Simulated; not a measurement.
**Unnamed-code run on TlBr (P4mm, 2 atoms in the cell): self-consistent single point**

Computed with PBEsol, default PAW files made with PBE (plane waves; the unnamed code).

This input was run:

Unnamed-code input:
```yaml
# TlBr
crystal:
  lattice:
    - [4.00197000, 0.00000000, 0.00000000]
    - [0.00000000, 4.00197000, 0.00000000]
    - [0.00000000, 0.00000000, 4.00197000]
  atoms:
    - { symbol: Tl, position: [0.00000000, 0.00000000, 0.01249400] }
    - { symbol: Br, position: [0.50000000, 0.50000000, 0.50000000] }
basis:
  ecutwfc: 30.9 Ry
kpoints:
  mp_grid: { grid: [6, 6, 6] }
hamiltonian:
  xc: pbesol
  pseudopotentials: { kind: paw }
scf:
  occupations: { method: fermi_dirac, width: 0.0007 Ry }
output:
  forces: true
  eigenvalues: true
  stress: true
```

Output, abridged:

```
WARN dft: RAYON_NUM_THREADS=1 ignored (pool sized by the plan → 1); use --threads N
Pseudopotentials: kind: paw
Pseudopotential: Tl, paw, valence charge 13
Pseudopotential: Br, paw, valence charge 7
Crystal: 2 atoms, lattice volume = 64.095 Å³
Basis set: ecut = 420.4159175005146 eV, 1237 PW (Γ), exchange–correlation on 54×54×54 points (8 copies of the dense FFT grid, shifted against one another)
Bands: 14, of which v1, the nominal top of the filled ones, is band 10 counted from 1 (9 counted from 0)
Symmetry: 8 space group operations
Space group: P4mm (ITA 99), of the structure as read, at distance tolerance 4.0e-5 Å
k-points: 40 of 216 (time reversal used)
PAW frozen core: Tl, regenerated for the run's functional, and the local potential with it
PAW frozen core: Br, regenerated for the run's functional, and the local potential with it
Initial density: superposition of atomic densities (neutral atoms: chi_scale 0, normalization atom), corrected by the library's trained network
Initial wavefunctions: pseudopotential atomic-orbital guess
Eigensolver: davidson
Functional: x = pbesol(κ = 0.804, μ = 0.12345679012345678), c = pbesol(β = 0.046)
SCF iter   1: F=—  HF=-14033.679886 eV  |F-HF|=—  |Δ(HF+E_count)|=         —  Δρ=2.23e-3  dr2=5.22e-3  ethr=1.77e-3  ⟨swp⟩=6.9  Hψ=3273  notcnv=0
all-band conjugate gradients solve this SCF's bands
preconditioner: auto → Resta (q_TF=auto, 2.247 Å⁻¹)
SCF iter   2: F=—  HF=-14033.677043 eV  |F-HF|=—  |Δ(HF+E_count)|=   2.84e-3  Δρ=1.46e-3  dr2=2.77e-3  ethr=2.61e-5  ⟨swp⟩=2.2  Hψ=1444  notcnv=0
SCF iter   3: F=—  HF=-14033.676904 eV  |F-HF|=—  |Δ(HF+E_count)|=   1.39e-4  Δρ=1.11e-3  dr2=1.41e-3  ethr=1.38e-5  ⟨swp⟩=2.9  Hψ=1182  notcnv=0
SCF iter   4: F=—  HF=-14033.676466 eV  |F-HF|=—  |Δ(HF+E_count)|=   4.38e-4  Δρ=3.19e-4  dr2=9.04e-5  ethr=7.04e-6  ⟨swp⟩=2.2  Hψ=875  notcnv=0
SCF iter   5: F=—  HF=-14033.676443 eV  |F-HF|=—  |Δ(HF+E_count)|=   2.39e-5  Δρ=5.63e-5  dr2=4.29e-6  ethr=4.52e-7  ⟨swp⟩=2.0  Hψ=960  notcnv=0
SCF iter   6: F=—  HF=-14033.676442 eV  |F-HF|=—  |Δ(HF+E_count)|=   2.04e-7  Δρ=1.28e-5  dr2=2.30e-7  ethr=2.15e-8  ⟨swp⟩=2.0  Hψ=702  notcnv=0
SCF iter   7: F=-14033.676442 eV  HF=-14033.676442 eV  |F-HF|=6.73e-11  |Δ(HF+E_count)|=   1.52e-8  Δρ=1.19e-6  dr2=1.31e-9  ethr=5.00e-10  ⟨swp⟩=5.6  Hψ=2410  notcnv=0
SCF 1 converged in 7 iterations: F = -14033.676442 eV  dr2 = 1.31e-9
SCF converged after 7 iterations
Free energy (F): -14033.676442 eV
Harris-Foulkes:  -14033.676442 eV  (|F-HF|=6.73e-11)
Internal energy: -14033.676442 eV  (E = F + TS)
E sigma→0 (E₀):  -14033.676442 eV
Fermi energy:    5.683215 eV
--- Per-component energies (eV) ---
  E_band       = -47.527727
  E_kinetic    = 463.832865
  E_local      = -1234.431447  (includes V_loc(G=0)·N_el)
  E_nonlocal   = 390.323574
  E_hartree    = 429.992367
  E_xc         = -490.096885
  E_vxc        = -245.422006  (∫ρ·V_xc dr)
  E_paw        = -12218.175971  (= ΣΔE_a)
  E_vpaw       = -281.815651  (= ΣTr[D̂ρ^β])
  E_aug_tail   = 0.000033  (compensation charges beyond the density's cutoff)
  E_ewald      = -1375.251513
  E_core_change = 0.130535  (= ΣΔE_core)
  E_smearing   = -0.000000  (= −TS)
  E_closure    = -0.000000  (closes the sum)
  Σ components = -14033.676442   (vs F -14033.676442, Δ=0.00e0)
--- Forces (eV/Å), atoms counted from 1 ---
  atom   1  Tl     0.00000000     0.00000000    -0.00086182
  atom   2  Br    -0.00000000     0.00000000     0.00087814
  max |Σ_I F_I| component: 1.63e-5 eV/Å
--- Stress (GPa, compression-positive) ---
       -1.486543       0.000000      -0.000000
        0.000000      -1.486543       0.000000
       -0.000000       0.000000      -1.479705
  P = ⅓ Tr σ = -1.4843 GPa (-14.843 kbar)
  The stress holds the Pulay correction. Without it, at fixed plane waves, as pw.x and ABINIT print it: P = -1.5086 GPa
--- Band table (eV; the first three rows and the last of 40) ---
  k-point 0: bands = ["-8.8692", "-5.2381", "-5.2377", "-5.0678", "-5.0678", "-5.0675", "0.1324", "3.5477", "3.5477", "3.5515", "11.5985", "11.7056", "11.9129", "11.9129"]
  k-point 1: bands = ["-8.8152", "-5.2353", "-5.2060", "-5.0825", "-5.0825", "-5.0663", "-0.0777", "3.6608", "3.6608", "3.6899", "9.8888", "11.5551", "11.5551", "11.8790"]
  k-point 2: bands = ["-8.7019", "-5.2302", "-5.1440", "-5.1115", "-5.1115", "-5.0636", "-0.4910", "3.9061", "3.9061", "4.2107", "7.7500", "10.8476", "10.8476", "12.3491"]
  k-point 39: bands = ["-8.3529", "-5.1978", "-5.1978", "-5.1969", "-5.0136", "-5.0132", "2.0199", "2.9290", "2.9290", "2.9330", "6.8952", "6.8999", "6.8999", "17.3389"]
```

The run converged in 7 iterations.

The starting cell has typed, rounded lattice constants, without a prior relaxation at this level. Its lattice was rescaled by up to half a per cent. One atom was moved a little off its site on purpose. Spin-orbit coupling is off. The unnamed code's pressure includes its estimate of the finite-basis (Pulay) stress.
